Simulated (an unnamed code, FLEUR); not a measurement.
A FLEUR input for a self-consistent single point of CaSiAu (P-6m2, 3 atoms in the cell) (DFT, PBEsol, all-electron FLAPW (FLEUR), scalar-relativistic valence):

Input of the input generator:

```
CaSiAu FLAPW
&input film=f /
8.0144006899 -0.0000000895 0.0000000000
-4.0072002674 6.9406746383 0.0000000000
0.0000000000 0.0000000000 7.3012403414
1.0
1.0 1.0 1.0

3
20 0.0000000000 0.0000000000 -0.0000000000
14 0.6666666667 0.3333333333 0.5000000000
79 0.3333333333 0.6666666667 0.5000000000

&comp jspins=1 /
&exco xctyp='PBEs' /
&kpt div1=6 div2=6 div3=6 gamma=t /
&end /
```

```xml
<?xml version="1.0" encoding="UTF-8" standalone="no"?>
<fleurInput fleurInputVersion="0.39">
   <comment>
      CaSiAu FLAPW                                                                                        
   </comment>
   <calculationSetup>
      <cutoffs Kmax="4.7" Gmax="14.1" GmaxXC="14.1" numbands="0"/>
      <scfLoop itmax="80" minDistance="0.00001" maxIterBroyd="25" imix="Anderson" alpha="0.05" precondParam="0.0" spinf="2.0"/>
      <coreElectrons ctail="T" frcor="F" kcrel="0" coretail_lmax="0"/>
      <xcFunctional name="PBEs" relativisticCorrections="F"/>
      <magnetism jspins="1"/>
      <soc l_soc="F" theta="0.0" phi="0.0" spav="F"/>
      <expertModes spex="0" secvar="F"/>
      <geometryOptimization l_f="T" forcealpha="1.0" forcemix="BFGS" epsdisp="0.00001" epsforce="0.00001"/>
      <ldaU l_linMix="F" mixParam="0.05" spinf="1.0"/>
   </calculationSetup>
   <cell>
      <bzIntegration valenceElectrons="31.0" mode="gauss" fermiSmearingEnergy="0.00499791">
         <kPointListSelection listName="default-1"/>
         <!-- k-points included here -->
         <xi:include xmlns:xi="http://www.w3.org/2001/XInclude" href="kpts.xml"> </xi:include>
      </bzIntegration>
      <!-- symmetry operations included here -->
      <xi:include xmlns:xi="http://www.w3.org/2001/XInclude" href="sym.xml"> </xi:include>
      <bulkLattice scale="1.0">
         <bravaisMatrix>
            <row-1>    8.0144006899000004    -0.0000000895000000     0.0000000000000000</row-1>
            <row-2>   -4.0072002674000000     6.9406746383000000     0.0000000000000000</row-2>
            <row-3>    0.0000000000000000     0.0000000000000000     7.3012403413999998</row-3>
         </bravaisMatrix>
      </bulkLattice>
   </cell>
   <atomSpecies>
      <species name="Calcium (Ca)" element="Ca" atomicNumber="20">
         <mtSphere radius="2.63" gridPoints="925" logIncrement="0.013"/>
         <atomicCutoffs lmax="10" lnonsphr="8"/>
         <electronConfig flipSpins="F">
            <coreConfig>(1s1/2) (2s1/2) (2p1/2) (2p3/2)</coreConfig>
            <valenceConfig>(3s1/2) (3p1/2) (3p3/2) (4s1/2)</valenceConfig>
         </electronConfig>
         <energyParameters s="4" p="4" d="3" f="4"/>
         <lo type="SCLO" l="0" n="3" eDeriv="0"/>
         <lo type="SCLO" l="1" n="3" eDeriv="0"/>
      </species>
      <species name="Silicon (Si)" element="Si" atomicNumber="14">
         <mtSphere radius="1.71" gridPoints="603" logIncrement="0.019"/>
         <atomicCutoffs lmax="8" lnonsphr="6"/>
         <electronConfig flipSpins="F">
            <coreConfig>(1s1/2) (2s1/2) (2p1/2) (2p3/2)</coreConfig>
            <valenceConfig>(3s1/2) (3p1/2) (3p3/2)</valenceConfig>
            <stateOccupation state="(3p1/2)" spinUp="0.3333333333333" spinDown="0.3333333333333"/>
            <stateOccupation state="(3p3/2)" spinUp="0.6666666666667" spinDown="0.6666666666667"/>
         </electronConfig>
         <energyParameters s="3" p="3" d="3" f="4"/>
      </species>
      <species name="Gold (Au)" element="Au" atomicNumber="79">
         <mtSphere radius="2.62" gridPoints="923" logIncrement="0.015"/>
         <atomicCutoffs lmax="10" lnonsphr="8"/>
         <electronConfig flipSpins="F">
            <coreConfig>(1s1/2) (2s1/2) (2p1/2) (2p3/2) (3s1/2) (3p1/2) (3p3/2) (4s1/2) (3d3/2) (3d5/2) (4p1/2) (4p3/2) (5s1/2) (4d3/2) (4d5/2) (4f5/2) (4f7/2)</coreConfig>
            <valenceConfig>(5p1/2) (5p3/2) (6s1/2) (5d3/2) (5d5/2)</valenceConfig>
            <stateOccupation state="(6s1/2)" spinUp="0.5" spinDown="0.5"/>
         </electronConfig>
         <energyParameters s="6" p="6" d="5" f="5"/>
         <lo type="SCLO" l="1" n="5" eDeriv="0"/>
      </species>
   </atomSpecies>
   <atomGroups>
      <atomGroup species="Calcium (Ca)">
         <relPos label="                   1">.0000000000 .0000000000 .0000000000</relPos>
         <force calculate="T" relaxXYZ="TTT"/>
      </atomGroup>
      <atomGroup species="Silicon (Si)">
         <relPos label="                   2">-1.000/3.000 1.000/3.000 1.000/2.000</relPos>
         <force calculate="T" relaxXYZ="TTT"/>
      </atomGroup>
      <atomGroup species="Gold (Au)">
         <relPos label="                   3">1.000/3.000 -1.000/3.000 1.000/2.000</relPos>
         <force calculate="T" relaxXYZ="TTT"/>
      </atomGroup>
   </atomGroups>
   <output dos="F" band="F" slice="F">
      <checks vchk="F" cdinf="F"/>
      <bandDOS minEnergy="-.5*Htr" maxEnergy="0.5*Htr" sigma="0.015" storeEVData="T"/>
      <vacuumDOS vacdos="F" integ="F" star="F" nstars="0" locx1="0.0" locy1="0.0" locx2="0.0" locy2="0.0" nstm="0" tworkf="0.0"/>
      <unfoldingBand unfoldBand="F" supercellX="1" supercellY="1" supercellZ="1"/>
      <plotting iplot="0" polar="F">
         <plot TwoD="T" vec1="  1.0  0.0  0.0" vec2="  0.0  1.0  0.0" vec3="  0.0  0.0  1.0" zero="  0.0  0.0  0.0" file="plot"/>
      </plotting>
      <chargeDensitySlicing numkpt="0" minEigenval="0.0" maxEigenval="0.0" nnne="0" pallst="F"/>
      <specialOutput eonly="F"/>
      <magneticCircularDichroism mcd="F" energyLo="-10.0" energyUp="0.0"/>
   </output>
  <!-- We include the file relax.xml here to enable relaxations (see documentation) -->
  <xi:include xmlns:xi="http://www.w3.org/2001/XInclude" href="relax.xml"> <xi:fallback/> </xi:include>
</fleurInput>
```

**Question.** Give the unnamed-code input for the same structure, mesh, smearing and functional.

**Answer.** This is the input that was run; spellings and numerical settings could be chosen otherwise.

Unnamed-code input:
```yaml
# CaSiAu
crystal:
  lattice:
    - [4.241038, 0.000000, 0.000000]
    - [-2.120519, 3.672847, 0.000000]
    - [0.000000, 0.000000, 3.863650]
  atoms:
    - { symbol: Ca, position: [0.000000, 0.000000, 0.000000] }
    - { symbol: Si, position: [0.666667, 0.333333, 0.500000] }
    - { symbol: Au, position: [0.333333, 0.666667, 0.500000] }
kpoints:
  mp_grid: { grid: [6, 6, 6] }
hamiltonian:
  xc: pbesol
  pseudopotentials: { paw: { folder: ./paw }, kind: paw }
scf:
  occupations: { method: gaussian, width: 0.136 }
output:
  forces: true
  eigenvalues: true
  stress: true
```

Basis settings and potentials, where a program has them, do not carry over. This input uses DFT, PBEsol, plane waves, PAW files made with PBE.

The starting cell comes from a database of computed structures (which also holds hypothetical and non-ambient phases and stackings), without a prior relaxation at this level. For this run, on top of that: lattice scaled by 0.98.
